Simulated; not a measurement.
Consider AlN in the zinc blende structure (space group F-43m, No. 216; a = 4.3777 Å). Axes: x, y, z lie along the cube axes.

Level of theory: DFT with PBEsol, PAW potentials and a 420 eV plane-wave cutoff, no SOC.

Before the change:

The pressure comes out as -0.01 GPa.

Modification: biaxial strain +1.67 %, plane normal [111], relaxed out of plane (Cartesian); in-plane vectors clamped, the third vector and the atoms free.

Q: What happens to the pressure and out-of-plane strain?

A: The pressure (mean of the normal stresses, compression positive) drops by 5.12 GPa, from -0.01 GPa to -5.13 GPa; the out-of-plane strain amounts to -0.61 %.

No phonon test of stability was made. This is not the structure that AlN has at room temperature and ambient pressure.
